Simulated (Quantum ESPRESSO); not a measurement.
**Quantum ESPRESSO run on Tl (P6_3/mmc, 4 atoms in the cell): self-consistent single point**

Level of theory: PBE, PseudoDojo standard norm-conserving (PBE) pseudopotentials (plane waves; Quantum ESPRESSO).

This input was run:

```fortran
&control
 calculation = 'scf',
 prefix = 'pwscf',
 outdir = './tmp/',
 pseudo_dir = './',
 tprnfor = .true.,
 tstress = .true.,
/
&system
 ibrav = 4,
 A = 3.5086397848,
 C = 11.2656000000,
 nat = 4,
 ntyp = 1,
 ecutwfc = 65,
 occupations = 'smearing',
 smearing = 'marzari-vanderbilt',
 degauss = 0.0036749,
/
&electrons
 conv_thr = 1e-10,
/
ATOMIC_SPECIES
Tl   204.3800  Tl.upf
ATOMIC_POSITIONS crystal
Tl    0.0000000000    0.0000000000    0.0000000000
Tl    0.0000000000    0.0000000000    0.5000000000
Tl    0.3333333333    0.6666666667    0.2500000000
Tl    0.6666666667    0.3333333333    0.7500000000
K_POINTS automatic
9 9 3  0 0 0
```

Output, abridged:

```
     G-vector sticks info
     --------------------
     sticks:   dense  smooth     PW     G-vecs:    dense   smooth      PW
     Sum         793     793    235                57289    57289    8993

     bravais-lattice index     =            4
     lattice parameter (alat)  =       6.6304  a.u.
     unit-cell volume          =     810.5114 (a.u.)^3
     number of atoms/cell      =            4
     number of atomic types    =            1
     number of electrons       =        52.00
     number of Kohn-Sham states=           31
     kinetic-energy cutoff     =      65.0000  Ry
     charge density cutoff     =     260.0000  Ry
     scf convergence threshold =      1.0E-10
     mixing beta               =       0.7000
     number of iterations used =            8  plain     mixing
     Exchange-correlation= PBE
                           (   1   4   3   4   0   0   0)

     crystal axes: (cart. coord. in units of alat)
               a(1) = (   1.000000   0.000000   0.000000 )
               a(2) = (  -0.500000   0.866025   0.000000 )
               a(3) = (   0.000000   0.000000   3.210817 )

     reciprocal axes: (cart. coord. in units 2 pi/alat)
               b(1) = (  1.000000  0.577350 -0.000000 )
               b(2) = (  0.000000  1.154701  0.000000 )
               b(3) = (  0.000000 -0.000000  0.311447 )

     ./Tl.upf
     Pseudo is Norm-conserving + core correction, Zval = 13.0
     Using radial grid of 2026 points,  8 beta functions with:

     atomic species   valence    mass     pseudopotential
     Tl               13.00   204.38000     Tl( 1.00)

     24 Sym. Ops., with inversion, found (12 have fractional translation)

   Cartesian axes

     site n.     atom                  positions (alat units)
         1        Tl     tau(   1) = (   0.0000000   0.0000000   0.0000000  )
         2        Tl     tau(   2) = (   0.0000000   0.0000000   1.6054085  )
         3        Tl     tau(   3) = (  -0.0000000   0.5773503   0.8027042  )
         4        Tl     tau(   4) = (   0.5000000   0.2886751   2.4081127  )

     number of k points=    24  Marzari-Vanderbilt smearing, width (Ry)=  0.0037
                       cart. coord. in units 2pi/alat
        k(    1) = (   0.0000000   0.0000000   0.0000000), wk =   0.0082305
        k(    2) = (   0.0000000   0.0000000   0.1038157), wk =   0.0164609
        k(    3) = (   0.0000000   0.1283001   0.0000000), wk =   0.0493827
   [... 21 lines left out ...]

     Dense  grid:    57289 G-vectors     FFT dimensions: (  36,  36, 120)

     Initial potential from superposition of free atoms

     starting charge      51.9801, renormalised to      52.0000

     Self-consistent Calculation

     iteration #  1     ecut=    65.00 Ry     beta= 0.70
     Davidson diagonalization with overlap
     ethr =  1.00E-02,  avg # of iterations =  3.1

     Threshold (ethr) on eigenvalues was too large:
     Diagonalizing with lowered threshold

     Davidson diagonalization with overlap
     ethr =  2.97E-05,  avg # of iterations =  7.1

     total energy              =    -484.54677424 Ry
     estimated scf accuracy    <       0.02108822 Ry

     iteration #  2     ecut=    65.00 Ry     beta= 0.70
     Davidson diagonalization with overlap
     ethr =  4.06E-05,  avg # of iterations =  2.0

     total energy              =    -484.55258240 Ry
     estimated scf accuracy    <       0.00240585 Ry

     iteration #  3     ecut=    65.00 Ry     beta= 0.70
     Davidson diagonalization with overlap
     ethr =  4.63E-06,  avg # of iterations =  2.0

     total energy              =    -484.55302962 Ry
     estimated scf accuracy    <       0.00008907 Ry

   [... 5 blocks of this kind left out ...]

     iteration #  9     ecut=    65.00 Ry     beta= 0.70
     Davidson diagonalization with overlap
     ethr =  7.44E-13,  avg # of iterations =  5.4

     total energy              =    -484.55306361 Ry
     estimated scf accuracy    <          1.1E-10 Ry

     iteration # 10     ecut=    65.00 Ry     beta= 0.70
     Davidson diagonalization with overlap
     ethr =  2.02E-13,  avg # of iterations =  2.1

     End of self-consistent calculation

          k = 0.0000 0.0000 0.0000 (  7237 PWs)   bands (ev):

    -1.6220  -1.5218  -1.4989  -1.4757  -1.4757  -1.4487  -1.4487  -1.4382
    -1.4080  -1.4080  -1.3837  -1.3837  -1.2732  -1.2732  -1.1580  -1.1580
    -1.1241  -1.1241  -1.0009  -1.0009   0.3821   1.7235   1.7458   4.9239
     7.4454  13.2274  13.2417  17.7913  17.7913  18.7087  18.7093

          k = 0.0000 0.0000 0.1038 (  7224 PWs)   bands (ev):

    -1.6062  -1.5647  -1.4649  -1.4616  -1.4616  -1.4430  -1.4408  -1.4408
    -1.4222  -1.4222  -1.4041  -1.4041  -1.2474  -1.2474  -1.2001  -1.2001
    -1.0743  -1.0743  -1.0216  -1.0216   0.5275   0.9748   2.7905   4.0553
     8.6060  10.7427  15.9491  17.9089  17.9089  18.2398  18.2398

   [... 22 blocks of this kind left out ...]

     the Fermi energy is    10.0684 ev

!    total energy              =    -484.55306361 Ry
     estimated scf accuracy    <          6.8E-13 Ry
     smearing contrib. (-TS)   =      -0.00008192 Ry
     internal energy E=F+TS    =    -484.55298169 Ry

     The total energy is F=E-TS. E is the sum of the following terms:
     one-electron contribution =     -85.45302284 Ry
     hartree contribution      =      84.82888531 Ry
     xc contribution           =    -151.53025533 Ry
     ewald contribution        =    -332.39858882 Ry

     convergence has been achieved in  10 iterations

     Forces acting on atoms (cartesian axes, Ry/au):

     atom    1 type  1   force =     0.00000000   -0.00000000    0.00000000
   [... zero for the other atoms too ...]

     Total force =     0.000000     Total SCF correction =     0.000000

          total   stress  (Ry/bohr**3)                   (kbar)     P=        9.94
   0.00006324   0.00000000   0.00000000            9.30        0.00        0.00
   0.00000000   0.00006324   0.00000000            0.00        9.30        0.00
   0.00000000   0.00000000   0.00007632            0.00        0.00       11.23

   JOB DONE.
```

The run converged in 10 iterations.

The starting cell comes from a database of computed structures (which also holds hypothetical and non-ambient phases and stackings), without a prior relaxation at this level.

Cost on one core of a shared machine: roughly 2 minutes.
